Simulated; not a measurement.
Al (fcc), Σ19 (331) [1-10] symmetric tilt. One Fe atom replaces one Al atom in a bicrystal of 36 atoms (one solute to 36 Å² of one boundary, a high coverage); atoms relaxed, cell held. Energies count from the site farthest from both boundaries, which lies only 4.0 Å away; negative means that the solute is drawn to the site. The cell is neutral. k-points: Γ-centred 3×11×2 mesh; occupations: Fermi-Dirac, 0.10 eV; spin-polarised, moments started parallel. No spin-orbit coupling.

Sites tried, by distance from the nearest boundary plane (Å): 0.00, 0.00, 1.31, 1.85.

Task: Does Fe segregate by the program with PBE, and with what energy at each site?

Result: 0.00 Å: -0.24 eV; 0.00 Å: -0.24 eV; 1.31 Å: -0.57 eV; 1.85 Å: -0.71 eV. The most favoured site tried binds it by 0.71 eV.
